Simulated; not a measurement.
Worked example: relaxation of cell and atoms of KCl (P1, 2 atoms in the cell).

Method of the run: PBE (plane waves, PAW).

```
KCl
1.0
    0.00000     3.14187     3.14187
    3.14187     0.00000     3.14187
    3.14187     3.14187     0.00000
K Cl
1 1
Direct
  0.99907   0.99961   0.99974
  0.50093   0.50039   0.50026
```

Reference input (self-consistent single point, DFT, PBE, plane waves, default PAW files): basis.ecutwfc = 30.9 Ry; kpoints.mp_grid.grid = 5 5 5; hamiltonian.xc = pbe; hamiltonian.pseudopotentials = {kind: paw} (the program's default PAW files); scf.occupations.method = fixed. This run's input differs from it in these lines:

```diff
@@ -21,2 +21,4 @@
     method: fixed
+relax:
+  cell: {}
 output:
```

Output, abridged:

```
   [... SCF lines of the steps left out ...]
relax step   1: F+E_penalty+E_count = -2621.21859635 eV  Δ(F+E_penalty+E_count) = +0.000e0 eV  max|allowed force component| = 1.114e-2 eV/Å  Δτ_max = 0.0000 Å  P = +0.844 GPa  Ω = 62.029 Å³  (6 SCF iters, dr2 threshold 1.00e-7 eV, accepted)
relax step   2: F+E_penalty+E_count = -2621.22443364 eV  Δ(F+E_penalty+E_count) = -5.837e-3 eV  max|allowed force component| = 5.653e-3 eV/Å  Δτ_max = 0.0026 Å  P = +0.376 GPa  Ω = 63.562 Å³  energy of the carried Pulay correction = -1.219e-5 eV  (5 [...]
relax step   3: F+E_penalty+E_count = -2621.22606272 eV  Δ(F+E_penalty+E_count) = -1.629e-3 eV  max|allowed force component| = 3.947e-4 eV/Å  Δτ_max = 0.0031 Å  P = +0.024 GPa  Ω = 64.875 Å³  energy of the carried Pulay correction = -2.239e-5 eV  (5 [...]
relax step   4: F+E_penalty+E_count = -2621.22608858 eV  Δ(F+E_penalty+E_count) = -2.586e-5 eV  max|allowed force component| = 4.050e-4 eV/Å  Δτ_max = 0.0000 Å  P = +0.025 GPa  Ω = 64.875 Å³  stress off target by 2.50e-2 GPa  SCF on the basis [...]
basis re-selected at this cell: Δ(F+E_penalty+E_count) = -2.586e-5 eV, ΔP = +0.001 GPa vs the last step
Stability not checked: this state was not tested for a lower state beside it, because too few of the mixer's solves of this state at the end of the SCF gave a …
Free energy (F): -2621.226089 eV
Internal energy: -2621.226089 eV  (E = F + TS)
E sigma→0 (E₀):  -2621.226089 eV
Fermi energy:    0.590723 eV
--- Forces (eV/Å), atoms counted from 1 ---
  atom   1  K      0.00019917     0.00036613     0.00040521
  atom   2  Cl    -0.00019891    -0.00036567    -0.00040470
   [... lines left out ...]
  cell:  # Å, volume = 64.8748 Å³
    - [-1.0882554433241537e-5, 3.1891957643020175, 3.189202224530186]
    - [3.189180344058198, -1.5794055638728147e-5, 3.1892071360313916]
    - [3.18918084583704, 3.1892011775820652, -1.6295834480948754e-5]
  atoms:
    - { symbol: K, position: [-4.137862048445601e-5, -1.722778953880773e-5, -1.157468801090974e-5] }
    - { symbol: Cl, position: [0.5000413786204847, 0.5000172277895388, 0.5000115746880112] }
```

The run converged. 

Summary of the result:
* **Free energy E − TS (on the zero of these files)**: -2621.2261 eV
* **Top of the valence band (on the code's own zero)**: 0.59 eV
* **Gap on the k-point mesh**: 5.05 eV
* **Pressure**: 0.02 GPa
* **Final cell**: a = b = c = 4.510 Å, α = β = γ = 60.00°
* **Final volume per atom**: 32.44 Å³
* **Relaxation steps**: 4

The starting cell comes from a database of computed structures (which also holds hypothetical and non-ambient phases and stackings), without a prior relaxation at this level. Its atoms were displaced at random from the sites of space group no. 225. The program's pressure includes its estimate of the finite-basis (Pulay) stress.

Keys are those of the program.
